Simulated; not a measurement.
Subject: the surface energy of the Sn(100) slab, the mean of its two faces. Reaction: 20 Sn (white tin) → cell A.

Cell A: a slab of Sn (white tin, I4₁/amd) cut along (100), 20 atoms, rectangular cell of 5.95 × 3.22 Å (19.1 Å²), symmetry Pmna within 0.02 Å, 26.7 Å thick under 16 Å of vacuum, in-plane vectors held at the crystal's; planes from bottom to top: Sn2 × 10; all atoms within 0.5 Å of the crystal's sites, in a cell too small to show a reconstruction; spin state with PBE: run without spin, k-point mesh 8×14×1.
```
CELL_PARAMETERS angstrom
      5.94773     0.00000     0.00000
      0.00000     3.21542     0.00000
      0.00000     0.00000    42.76477
ATOMIC_POSITIONS crystal
  Sn 0.00000 0.26456 0.18815
  Sn 0.00000 0.99784 0.25623
  Sn 0.50000 0.75216 0.25623
  Sn 0.50000 0.48544 0.18815
  Sn 0.00000 0.25662 0.32631
  Sn 0.00000 0.00305 0.39537
  Sn 0.50000 0.74695 0.39537
  Sn 0.50000 0.49338 0.32631
  Sn 0.00000 0.24798 0.46531
  Sn 0.00000 0.00202 0.53469
  Sn 0.50000 0.74798 0.53469
  Sn 0.50000 0.50202 0.46531
  Sn 0.00000 0.24695 0.60463
  Sn 0.00000 0.99338 0.67369
  Sn 0.50000 0.75662 0.67369
  Sn 0.50000 0.50305 0.60463
  Sn 0.00000 0.25216 0.74377
  Sn 0.00000 0.98544 0.81185
  Sn 0.50000 0.76456 0.81185
  Sn 0.50000 0.49784 0.74377
```

Reference: Sn (white tin, I4₁/amd), 2 atoms in the cell, the relaxed perfect crystal repeated, atoms not moved again, k-point mesh 8×14×16 on the run's own vectors.

Computed with an electronic-structure code (plane waves, PAW), its PAW set soft_1, cutoff 420 eV. The structures are at rest with PBE, within the held lattices. Neutral cells; Fermi-Dirac smearing of at most 0.10 eV in the solids, energies taken to zero width. Larger cells are relaxed from a start prepared with the learned potential CHGNet till forces fall under 0.03 eV/Å, which some starts already meet. A dispersion term (D3(BJ), or D4 for r2SCAN) was computed beside these levels and is taken off wherever the name lacks it. Space groups of crystals are read within 0.01 Å. Nuclei at rest; no vibrational terms. The structures are the rest points that the relaxations reached, not proven lowest. Spin-orbit coupling is left out. Values are for these cell sizes.

Estimate the value that PBE returns for this input.

0.39 J/m², for 20 Sn (white tin) → cell A.

The program is an electronic-structure code.
